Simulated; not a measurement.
Consider a (110) superlattice of 7 layers of AlAs and 7 of InAs (both in the zinc blende type), in-plane lattice that of InP; the cell holds Al7As14In7.

Method: PBE (plane waves to 420 eV, PAW). Scalar-relativistic, without spin–orbit coupling; PBE gaps are too small against experiment. Its k-point mesh 7×5×1, Fermi–Dirac width 0.01 eV.

Q: Predict its period and gap.

A: 
- period: 29.59 Å
- in-plane lattice vector: 4.215 Å
- strain of bulk AlAs held on this lattice, in plane and along the normal: +4.05 and +3.97 %, then -1.87 %
- strain of bulk InAs held on this lattice, in plane and along the normal: -3.66 and -3.74 %, then +2.90 %
- PBE gap of the superlattice over the mesh and listed points off it: 0.08 eV
